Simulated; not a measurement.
**NbN: uniaxial strain ε_yy = +3.74 %**

Consider NbN in the rock salt structure (space group Fm-3m, No. 225; a = 4.422 Å; relaxed with 0.1 eV smearing). Axes: x, y, z lie along the cube axes.

Perturbation: uniaxial strain ε_yy = +3.74 %, all other strain components held at zero, atoms relaxed at fixed cell.

Calculations: Kohn–Sham DFT with the PBE functional, run with PAW and 420 eV plane waves, scalar-relativistic without spin-orbit coupling, earlier PAW set. Γ-centred 22×22×22 mesh, Fermi–Dirac width 0.1 eV.

```csv
quantity,base,changed,shift
volume per atom,10.81 Å³,11.21 Å³,+0.40 Å³
space group,Fm-3m (No. 225),I4/mmm (No. 139),–
shortest interatomic distance,221.1 pm,221.1 pm,0.0 pm
energy relative to the base (free energy F),0 meV/atom,+26 meV/atom,+26 meV/atom
"pressure (mean of the normal stresses, compression positive)",0.0 GPa,-9.5 GPa,-9.5 GPa
band gap,zero,zero,–
"stress (xx, yy, zz, yz, xz, xy; compression positive)",–,"(-4.9, -18.7, -4.9, 0.0, 0.0, 0.0) GPa",–
```

Whether these cells are dynamically stable was not tested. All final runs are without spin polarisation.
